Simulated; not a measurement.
Given:

```
CELL_PARAMETERS angstrom
      5.82885     0.00000     0.00000
      0.00000     5.82885     0.00000
      0.00000     0.00000     5.82885
ATOMIC_POSITIONS crystal
  Cs 0.00000 0.00000 0.00000
  Sn 0.50000 0.50000 0.50000
  Br 0.00000 0.50000 0.50000
  Br 0.50000 0.50000 0.00000
  Br 0.50000 0.00000 0.50000
```

No spin polarisation.

Calculations: r2SCAN (PAW; 500 eV plane waves; scalar-relativistic without spin-orbit coupling). Γ-centred 6×6×6 mesh, Fermi–Dirac width 0.05 eV.

Task: Estimate the electron mass (degenerate bands, along [100]).

Result: 0.046, 0.82, 0.82 mₑ (at R).

Task: What gap character does the calculation give?

Result: Direct at R.

Effective masses come from finite differences of ±0.01 Å⁻¹. Whether these cells are dynamically stable was not tested. The cell was made from CsPbBr3 by this change: Pb → Sn. Many cubic perovskites are stable only at high temperature; tilts and polar distortions were not tested.
